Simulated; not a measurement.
An input for Hf-slab alone, frozen as in the stack:

Input:
```yaml
crystal:
  lattice:
    - [3.159358738, 0.0, 0.0]
    - [-1.579679369, 2.736084927, 0.0]
    - [0.0, 0.0, 31.54]
  atoms:
    - { symbol: Hf, position: [0.333333333, 0.666666667, 0.462577073] }
    - { symbol: Hf, position: [0.666666667, 0.333333333, 0.542371098] }
    - { symbol: Hf, position: [0.333333333, 0.666666667, 0.626718488] }
    - { symbol: Hf, position: [0.666666667, 0.333333333, 0.702519842] }
  symmetry: { detect: true }
basis:
  ecutwfc: 420
  ecutrho_ratio: 4
  xc_grid: 2
kpoints:
  mp_grid: { grid: [15, 15, 1] }
hamiltonian:
  xc: pbe
  dispersion: none
  pseudopotentials: { kind: paw }
scf:
  n_extra_bands: 21
  occupations: { method: fermi_dirac, width: 0.05 }
output:
  forces: true
  eigenvalues: true
efield:
  axis: 3
  dipole_correction: true
```

These are PBE (plane waves to 420 eV, PAW) values and carry that method's errors. Scalar-relativistic, without spin–orbit coupling. Its k-point mesh 15×15×1, Fermi–Dirac width 0.05 eV. A dipole correction is on.

What does the end of the output print (band table and long remarks left out, numbers rounded to eight decimals)?


```
SCF converged after 10 iterations
Free energy (F): -62883.522708 eV
Harris-Foulkes:  -62883.522708 eV  (|F-HF|=4.42e-8)
Internal energy: -62883.468973 eV  (E = F + TS)
E sigma→0 (E₀):  -62883.495840 eV
Entropy (-TS):   -0.053735 eV (-13.434 meV/atom)
Fermi energy:    3.648289 eV
Dipole field:    D = 0.001985 V/Å  (p = 0.002991 e·Å, saw-weighted, corrected)
Work function:   Φ+ = 4.3722 eV   Φ− = 4.4348 eV
Levels:          The Fermi level and band energies are counted from a zero that moves with the ramp; work functions are not
--- Per-component energies (eV) ---
  E_band       = -1544.296718
  E_kinetic    = 1696.392147
  E_local      = -300318.089684  (includes V_loc(G=0)·N_el)
  E_nonlocal   = -4977.350192
  E_hartree    = 148715.305273
  E_xc         = -1199.121898
  E_vxc        = -1062.863675  (∫ρ·V_xc dr)
  E_paw        = -27711.312259  (= ΣΔE_a)
  E_vpaw       = 5687.021717  (= ΣTr[D̂ρ^β])
  E_aug_tail   = -0.000005  (compensation charges beyond the density's cutoff)
  E_efield     = 0.000003  (sawtooth field / dipole correction)
  E_vefield    = -0.006493  (∫n·V_field dr)
  E_ewald      = 120910.707642
  E_smearing   = -0.053735  (= −TS)
  E_closure    = 0.000000  (closes the sum)
  Σ components = -62883.522708   (vs F -62883.522708, Δ=0.00e0)
--- Forces (eV/Å), atoms counted from 1 ---
  atom   1  Hf     0.00000000    0.00000000     0.55830494
  atom   2  Hf     0.00000000     0.00000000    -0.55972602
  atom   3  Hf    0.00000000    0.00000000    -0.01458301
  atom   4  Hf     0.00000000     0.00000000     0.01604135
  max |Σ_I F_I| component: 3.73e-5 eV/Å
```

Cost: very roughly 60 core-seconds.
